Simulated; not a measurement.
**A computed series for W: response to strain**

Start from W in the bcc (W type) structure (space group Im-3m, No. 229; relaxed with 0.1 eV smearing).

```yaml
crystal:
  lattice:
    - [-1.56765, 1.56765, 1.56765]
    - [1.56765, -1.56765, 1.56765]
    - [1.56765, 1.56765, -1.56765]
  atoms:
    - { symbol: W, position: [0.00000, 0.00000, 0.00000] }
```

Strains are applied to the cell and any free atomic positions relax.

All numbers come from LDA (PAW, scalar-relativistic without spin-orbit coupling).

Candidates:
(a) isotropic strain −2.00 %
(b) isotropic strain −3.00 %
(c) isotropic strain −2.50 %

Notes on the quantities. energy relative to the base: free energy F.

**Question.** Order them by energy relative to the base, highest first.

**Answer.** (b) isotropic strain −3.00 % (+144 meV/atom), (c) isotropic strain −2.50 % (+98 meV/atom), (a) isotropic strain −2.00 % (+62 meV/atom)

Stability against distortions was not tested. All final runs are without spin polarisation.
